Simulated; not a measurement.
A 64-atom cell of In on the As site in zinc-blende InAs, charge 0, off equilibrium (a step of a relaxation). The numbers are results of PBE, PAW (plane waves to 420 eV), not measurements. 2×2×2 shifted k-points, spin-polarised from a moment of 2 μB. The relaxation began from host sites, with small random moves. Other starts of this defect can end lower.

```
64
Lattice="12.371 0.000 0.000 0.000 0.000 -12.371 0.000 12.371 0.000" Properties=species:S:1:pos:R:3 pbc="T T T"
In    -0.004    -0.008     0.003
In    -0.072     2.999    -3.165
In     3.153     3.009     0.066
In     3.103    -0.005    -3.095
In     1.521     4.646    -1.540
As     1.557     1.515    -4.670
As     4.666     1.514    -1.550
As     4.650     4.645    -4.647
In    -0.095     6.292     0.089
In    -0.002     9.283    -3.103
In     3.094     9.279     0.003
In     3.175     6.273    -3.173
As     1.550    10.822    -1.548
As     1.540     7.764    -4.673
As     4.663     7.762    -1.548
As     4.641    10.817    -4.643
In    -0.005    -0.012    -6.193
In    -0.005     3.098    -9.281
In     3.100     3.098    -6.183
In     3.104    -0.010    -9.269
As     1.545     4.639    -7.735
As     1.537     1.511   -10.790
As     4.642     1.544    -7.733
As     4.643     4.627   -10.825
In    -0.005     6.184    -6.183
In    -0.006     9.290    -9.266
In     3.094     9.288    -6.197
In     3.105     6.182    -9.282
As     1.550    10.826    -7.734
As     1.553     7.768   -10.787
As     4.644     7.734    -7.731
As     4.642    10.826   -10.820
In     6.197    -0.011     0.005
In     6.185     3.091    -3.099
In     9.274     3.098     0.008
In     9.269    -0.009    -3.098
As     7.731     4.645    -1.548
As     7.734     1.540    -4.637
As    10.787     1.514    -1.533
As    10.816     4.631    -4.650
In     6.180     6.189     0.004
In     6.191     9.285    -3.100
In     9.265     9.296     0.010
In     9.277     6.181    -3.101
As     7.730    10.826    -1.545
As     7.730     7.727    -4.640
As    10.782     7.775    -1.552
As    10.819    10.830    -4.644
In     6.179     0.000    -6.185
In     6.186     3.095    -9.275
In     9.274     3.090    -6.191
In     9.285     0.003    -9.279
As     7.729     4.638    -7.730
As     7.730     1.547   -10.818
As    10.826     1.549    -7.726
As    10.803     4.646   -10.808
In     6.187     6.184    -6.190
In     6.186     9.275    -9.278
In     9.273     9.276    -6.182
In     9.274     6.187    -9.268
As     7.734    10.833    -7.736
As     7.735     7.729   -10.823
As    10.824     7.733    -7.731
As    10.823    10.823   -10.824
```

Question: Which atoms (counted from 1) feel the largest forces, and how much energy is released by the end of this relaxation?

Answer: 
| atom | Fx | Fy | Fz | size (eV/Å) |
|---|---|---|---|---|
| In12 | -0.20 | -0.03 | 0.13 | 0.24 |
| In9 | 0.12 | -0.02 | -0.12 | 0.17 |
| As24 | 0.10 | 0.09 | 0.10 | 0.17 |
| As8 | 0.09 | -0.08 | -0.10 | 0.16 |
| In3 | -0.10 | -0.05 | -0.08 | 0.14 |
| In42 | 0.10 | 0.07 | 0.01 | 0.12 |
| As40 | -0.07 | 0.05 | -0.06 | 0.11 |
| In60 | -0.08 | 0.00 | 0.07 | 0.10 |
| In26 | -0.01 | 0.07 | 0.07 | 0.10 |
| In36 | -0.07 | -0.07 | 0.02 | 0.10 |
| In5 | 0.04 | 0.09 | -0.01 | 0.10 |
| In2 | 0.04 | -0.02 | 0.08 | 0.09 |
| In43 | -0.08 | 0.04 | 0.00 | 0.09 |
| As47 | 0.05 | -0.05 | -0.05 | 0.09 |
| In27 | 0.02 | 0.05 | -0.07 | 0.09 |
| As56 | -0.03 | -0.06 | 0.06 | 0.09 |
| In57 | 0.06 | 0.01 | -0.06 | 0.09 |
| In17 | 0.02 | -0.04 | -0.08 | 0.09 |
| In19 | -0.05 | -0.01 | -0.06 | 0.08 |
| As15 | 0.01 | -0.01 | 0.08 | 0.08 |
| In50 | 0.06 | -0.01 | 0.05 | 0.08 |
| In20 | -0.02 | -0.05 | 0.06 | 0.08 |
| In51 | -0.07 | 0.00 | -0.03 | 0.08 |
| As39 | 0.06 | 0.04 | -0.01 | 0.07 |
| In34 | 0.04 | 0.00 | 0.06 | 0.07 |
| In28 | -0.05 | -0.01 | 0.05 | 0.07 |
| In33 | 0.05 | -0.04 | 0.03 | 0.07 |
| As30 | 0.02 | -0.05 | -0.04 | 0.07 |
| In10 | 0.00 | 0.04 | 0.06 | 0.07 |
| In35 | -0.05 | 0.00 | -0.04 | 0.07 |
| As14 | 0.00 | -0.05 | 0.04 | 0.06 |
| As38 | -0.02 | 0.04 | -0.05 | 0.06 |
| In4 | -0.05 | -0.04 | 0.01 | 0.06 |
| In25 | 0.03 | -0.02 | -0.05 | 0.06 |
| As22 | -0.01 | 0.04 | -0.05 | 0.06 |
| In49 | 0.05 | -0.01 | 0.00 | 0.06 |
| As61 | -0.02 | -0.05 | 0.02 | 0.06 |
| In41 | 0.04 | -0.02 | -0.04 | 0.05 |
| In58 | 0.04 | 0.03 | 0.01 | 0.05 |
| As7 | 0.00 | 0.05 | -0.01 | 0.05 |
| As23 | -0.01 | 0.05 | 0.00 | 0.05 |
| In1 | 0.04 | -0.01 | -0.03 | 0.05 |
| In11 | -0.01 | 0.04 | -0.01 | 0.05 |
| In59 | -0.01 | 0.02 | -0.04 | 0.05 |
| In44 | 0.00 | 0.01 | 0.05 | 0.05 |
| In18 | 0.02 | -0.01 | 0.04 | 0.04 |
| As21 | 0.03 | 0.02 | 0.02 | 0.04 |
| As37 | -0.02 | -0.03 | 0.01 | 0.04 |
| As64 | 0.00 | -0.01 | 0.04 | 0.04 |
| As45 | -0.02 | -0.01 | -0.03 | 0.04 |
| As31 | -0.02 | -0.03 | 0.01 | 0.04 |
| As29 | -0.03 | 0.01 | 0.01 | 0.03 |
| As32 | 0.02 | -0.01 | -0.02 | 0.03 |
| As6 | 0.02 | 0.00 | 0.02 | 0.03 |
| As55 | 0.00 | -0.01 | -0.03 | 0.03 |
| As13 | -0.02 | 0.01 | -0.01 | 0.03 |
| As46 | -0.02 | 0.01 | -0.01 | 0.03 |
| In52 | -0.01 | 0.01 | 0.02 | 0.02 |
| As54 | -0.01 | 0.01 | -0.02 | 0.02 |
| As62 | -0.02 | 0.01 | 0.01 | 0.02 |
| As48 | 0.01 | -0.02 | 0.01 | 0.02 |
| As63 | -0.02 | 0.01 | 0.01 | 0.02 |
| As16 | 0.00 | 0.01 | -0.01 | 0.02 |
| As53 | 0.00 | 0.00 | 0.00 | 0.00 |
Relaxation lowers the energy by 0.022 eV.
